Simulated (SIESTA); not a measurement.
Predicting one run from its neighbours: the energy of slabs against their depth, the (111) slab of BaF2 (cut from a parent of space group no. 225; 12 atoms in the cell)

```yaml
crystal:
  lattice:
    - [4.37091, 0.00000, 0.00000]
    - [2.18546, 3.78532, 0.00000]
    - [0.00000, 0.00000, 26.49088]
  atoms:
    - { symbol: Ba, position: [0.00000, 0.00000, 0.29792] }
    - { symbol: Ba, position: [0.33333, 0.33333, 0.43264] }
    - { symbol: Ba, position: [0.66667, 0.66667, 0.56736] }
    - { symbol: Ba, position: [0.00000, 0.00000, 0.70208] }
    - { symbol: F, position: [0.66667, 0.66667, 0.26424] }
    - { symbol: F, position: [0.33333, 0.33333, 0.33160] }
    - { symbol: F, position: [0.00000, 0.00000, 0.39896] }
    - { symbol: F, position: [0.66667, 0.66667, 0.46632] }
    - { symbol: F, position: [0.33333, 0.33333, 0.53368] }
    - { symbol: F, position: [0.00000, 0.00000, 0.60104] }
    - { symbol: F, position: [0.66667, 0.66667, 0.66840] }
    - { symbol: F, position: [0.33333, 0.33333, 0.73576] }
```
(The smallest cell of the table.)

Method: GGA PBE, numerical atomic orbitals TZP, PseudoDojo PBE standard norm-conserving potentials (rewritten from UPF to PSML) run with SIESTA.

Base settings: XC.functional = GGA; XC.authors = PBE; potentials = PseudoDojo PBE standard; PAO.BasisSize = TZP; PAO.EnergyShift = 0.01 Ry; MeshCutoff = 400 Ry; kgrid.MonkhorstPack = 3 3 1; OccupationFunction = FD; ElectronicTemperature = 0.01 eV; MaxSCFIterations = 150.

The starting cell has typed, rounded lattice constants, without a prior relaxation at this level. The slab is cut from that crystal, and its faces are unrelaxed. Its lattice was rescaled by up to half a per cent. Spin polarisation is off, though cut faces can carry moments; a gap of a slab can lie between surface states. Values carry the incompleteness of an atom-centred basis.

Deep slabs follow E = 2Aγ + N·e, so a straight line through E against N gives the surface energy without a separate bulk run; a round N·e is taken off to keep the numbers short. The area A is 16.545 Å².

| atoms N | E − N·(-702.347 eV) (eV) |
|---|---|
| 12 | 0.7828 |
| 15 | 0.5860 |
| 18 | 0.3912 |
| 21 | ? |
| 24 | 0.0029 |

Question: Fit the line to the 4 rows given and predict the withheld one.

Answer: Means: x̄ = 17.250, ȳ = 0.44072. Σ(x − x̄)(y − ȳ) = -5.115 and Σ(x − x̄)² = 78.75, so b = -0.06496 and a = ȳ − b·x̄ = 1.5613; γ = a/2A = 0.756 J/m² (unrelaxed, and likely far too high: atoms at the faces lack the basis functions that neighbours lend them in the bulk, and no counterpoise correction was made) and e = -702.4120 eV per atom. The largest residual of the fitted rows is 0.0010. At x = 21 the line gives 0.1971 eV. The run gave 0.1971 eV, a miss of 0.0000 eV. The table is a window of a longer ladder. The rows were chosen because the form fits them, the withheld one included, so this shows the method and is no test of the form.

Left out of this page: 2 runs of the series outside the window shown, repeating another row's setting, or not comparable.
